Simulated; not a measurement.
Stackings of MgTe, each relaxed in full; most need not occur in nature. Hexagonality is the share of layers with hexagonal neighbours. Left out are stackings that lost their coordination; one stacking stands for each hexagonality.

Levels used, each named beside its values: PBE (plane waves to 420 eV, PAW); HSE06 (plane waves to 420 eV, PAW). Geometries and values that name no level are of the first. Scalar-relativistic, without spin–orbit coupling; with elements this heavy it can move edges by tenths of an eV. HSE06 ran on meshes of its own (6×6×2, 6×6×1, 6×6×3, 6×6×6); its edges and gaps are taken over the mesh and over extra points off it, mostly where PBE has its edges.

```
polytype (h, c layers)  hexagonality (%)  energy over the cubic stacking (meV/atom)
----------------------  ----------------  -----------------------------------------
3C (c)                                 0                                        0.0
8H (hccchccc)                      25.00                                       -0.3
18R (hccchc)                       33.30                                       -0.4
15R (hcchc)                        40.00                                       -0.4
12R (hcch)                         50.00                                       -0.5
18R (hcchhh)                       66.70                                   withheld
8H (hchhhhhc)                      75.00                                       -0.8
2H (hh)                            100.0                                       -1.1
```

Fit y = a + b x to the rows shown by least squares, with x the second column and y the third, and predict the withheld row.

The fit gives a = 0.00 and b = -0.0108, with a root-mean-square miss of 0.03 on the rows shown. At x = 66.70 it predicts -0.7; the run gives -0.7, a miss of 0.0.
